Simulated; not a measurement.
**A computed series for ZnS: response to strain**

Consider ZnS in the zinc blende structure (space group F-43m, No. 216).

```yaml
crystal:
  lattice:
    - [0.00000, 2.69455, 2.69455]
    - [2.69455, 0.00000, 2.69455]
    - [2.69455, 2.69455, 0.00000]
  atoms:
    - { symbol: Zn, position: [0.00000, 0.00000, 0.00000] }
    - { symbol: S, position: [0.25000, 0.25000, 0.25000] }
```

Cartesian axes are those of the cell as printed.

Strains are applied to the cell and any free atomic positions relax; under biaxial strain the out-of-plane vector relaxes too.

Calculations: Kohn–Sham DFT with the r2SCAN functional, run with PAW and 500 eV plane waves, scalar-relativistic without spin-orbit coupling.

Notes on the quantities. in-plane stress: mean in-plane stress (compression positive).

```json
[
 {"change": "base", "in-plane stress": "–", "ratio −ε⊥/ε∥": "–", "band gap": "2.70 eV"},
 {"change": "biaxial strain +0.50 %, plane normal [001], relaxed out of plane", "in-plane stress": "?", "ratio −ε⊥/ε∥": "–", "band gap": "2.66 eV"},
 {"change": "biaxial strain +1.00 %, plane normal [001], relaxed out of plane", "in-plane stress": "-0.9 GPa", "ratio −ε⊥/ε∥": "1.20", "band gap": "2.61 eV"},
 {"change": "biaxial strain +1.50 %, plane normal [001], relaxed out of plane", "in-plane stress": "?", "ratio −ε⊥/ε∥": "1.21", "band gap": "2.57 eV"},
 {"change": "biaxial strain +2.00 %, plane normal [001], relaxed out of plane", "in-plane stress": "-1.8 GPa", "ratio −ε⊥/ε∥": "1.22", "band gap": "2.53 eV"},
 {"change": "biaxial strain +2.50 %, plane normal [001], relaxed out of plane", "in-plane stress": "-2.2 GPa", "ratio −ε⊥/ε∥": "1.22", "band gap": "2.49 eV"},
 {"change": "biaxial strain +3.00 %, plane normal [001], relaxed out of plane", "in-plane stress": "-2.6 GPa", "ratio −ε⊥/ε∥": "1.22", "band gap": "2.45 eV"}
]
```

### Question
Complete the table.

### Answer

- biaxial strain +0.50 %, plane normal [001], relaxed out of plane, in-plane stress: -0.5 GPa
- biaxial strain +1.50 %, plane normal [001], relaxed out of plane, in-plane stress: -1.4 GPa

No phonon test of stability was made.
